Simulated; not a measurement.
**A computed series for ZnSnAs2: pressure series**

The parent structure is ZnSnAs2 in the chalcopyrite structure (space group I-42d, No. 122; a = 5.8395 Å, c = 11.7375 Å).

Cell and atoms are relaxed at each pressure.

Level of theory: PBEsol (plane waves to 420 eV, PAW, no spin-orbit coupling).

```json
[
 {"pressure (GPa)": "-2", "volume per atom (Å³/atom)": "25.917"},
 {"pressure (GPa)": "-1", "volume per atom (Å³/atom)": "?"},
 {"pressure (GPa)": "0", "volume per atom (Å³/atom)": "25.015"},
 {"pressure (GPa)": "0.9", "volume per atom (Å³/atom)": "24.660"},
 {"pressure (GPa)": "2.1", "volume per atom (Å³/atom)": "24.229"},
 {"pressure (GPa)": "4.5", "volume per atom (Å³/atom)": "23.475"},
 {"pressure (GPa)": "9", "volume per atom (Å³/atom)": "22.337"},
 {"pressure (GPa)": "15", "volume per atom (Å³/atom)": "21.175"}
]
```

Question: Fit the third-order Birch–Murnaghan form P(V) = (3B₀/2)[(V₀/V)^(7/3) − (V₀/V)^(5/3)]·[1 + (3/4)(B₀′ − 4)((V₀/V)^(2/3) − 1)] (squares taken in P) to the rows shown and predict the withheld row.

Answer: Least squares on the printed values gives V₀ = 25.014 Å³/atom, B₀ = 61.2 GPa, B₀′ = 4.6; this predicts 25.443 Å³/atom, and the run gives 25.441 Å³/atom, 0.002 lower.

The mesh was chosen for an insulator and is coarse for the gapless case. Load acts through the strain it causes; cell and atoms are relaxed under it. No phonon test of stability was made. No other phases were tried under pressure. The final runs are not spin-polarised.

The program is a first-principles code.
